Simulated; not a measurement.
Consider Sb2Te3 in the Bi2Te3 type structure (space group R-3m, No. 166).

```yaml
crystal:
  lattice:
    - [2.14354, 1.23757, 10.30990]
    - [-2.14354, 1.23757, 10.30990]
    - [0.00000, -2.47514, 10.30990]
  atoms:
    - { symbol: Sb, position: [0.39727, 0.39727, 0.39727] }
    - { symbol: Sb, position: [0.60273, 0.60273, 0.60273] }
    - { symbol: Te, position: [0.00000, 0.00000, 0.00000] }
    - { symbol: Te, position: [0.21451, 0.21451, 0.21451] }
    - { symbol: Te, position: [0.78549, 0.78549, 0.78549] }
```

The values are results of Kohn–Sham DFT with the r2SCAN+rVV10 functional, run with PAW and 500 eV plane waves, no spin-orbit coupling, earlier PAW set, not measurements.

Before the change:

- Band gap: 0.27 eV
- Volume per atom: 32.82 Å³

Modification: the layers are restacked (one layer a cell, next layer not shifted, start P-3m1; a/√3 is a third of the long diagonal of a hexagonal layer's cell, and shifts in brackets are in units of the in-plane vectors) and relaxed.

Starting cell:

```
CELL_PARAMETERS angstrom
     -2.14354    -3.71271     0.00000
     -2.14354     3.71271     0.00000
      0.00000     0.00000   -10.30990
ATOMIC_POSITIONS crystal
  Te 0.33333 0.66667 0.00000
  Sb 0.66667 0.33333 0.83533
  Te 0.00000 0.00000 0.64352
  Sb 0.33333 0.66667 0.45170
  Te 0.66667 0.33333 0.28703
```

Q: Estimate the effect on the gap between layers, band gap, energy relative to the base and volume per atom.

A: The gap between layers amounts to 3.21 Å; the band gap grows by 0.15 eV (0.27 eV → 0.42 eV); the energy grows by 6 meV/atom; the volume per atom increases by 0.61 Å³, from 32.82 Å³ to 33.43 Å³.

With Sb and Te present, leaving out spin-orbit coupling can change the band edges. No phonon test of stability was made. Sb2Te3 is a narrow-gap semiconductor whose band edges are inverted by spin-orbit coupling, so both gaps hold only for the scalar-relativistic level.
